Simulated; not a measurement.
Cd, element substitutions

Base system: Cd in the hcp (Mg type) structure (space group P6_3/mmc, No. 194; a = 2.962 Å, c = 5.798 Å).

Each row replaces one element on all its sites; cell and atoms are relaxed.

Calculations: r2SCAN, no spin-orbit coupling.

```
change   c/a ratio  lattice parameter a
-------  ---------  -------------------
base         1.958              2.962 Å
Cd → In      1.648              3.333 Å
Cd → Ga      1.623              2.946 Å
Cd → Ta      1.773              2.887 Å
Cd → Te      2.531              3.159 Å
```

Whether these cells are dynamically stable was not tested. As relaxed here, Ga and Te are hypothetical phases, not in the database extracts checked. For In and Ta in this form, whether it has been made was not checked. The final runs are not spin-polarised. In, Ga and Te changed shape markedly on relaxing, but kept the space group P6_3/mmc. No dispersion term is included. This is not the structure that In has at room temperature and ambient pressure. This is not the structure that Ta has at room temperature and ambient pressure.
